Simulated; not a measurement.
# InP: response to strain

The reference is InP in the zinc blende structure (space group F-43m, No. 216; a = 5.878 Å). Axes: x, y, z lie along the cube axes.

Strains are applied to the cell and any free atomic positions relax; under biaxial strain the out-of-plane vector relaxes too.

Calculations: Kohn–Sham DFT with the PBEsol functional, run with PAW and 420 eV plane waves, no SOC.

| biaxial strain, plane normal [001], relaxed out of plane (%) | out-of-plane strain (%) |
|---|---|
| 0 | 0.00 |
| 0.5 | -0.56 |
| 1 | -1.12 |
| 1.5 | -1.69 |
| 2 | ? |
| 2.5 | -2.85 |
| 3 | -3.44 |

Problem. Fit ε⊥ = −νε + γε² (strains in %) to the rows shown and predict the withheld row.

Solution. Least squares on the printed values gives ν = 1.11 (the biaxial Poisson response) and γ = -0.013 (largest residual 0.00 %); this predicts -2.27 %, and the run gives -2.27 %, in agreement.

No phonon test of stability was made.
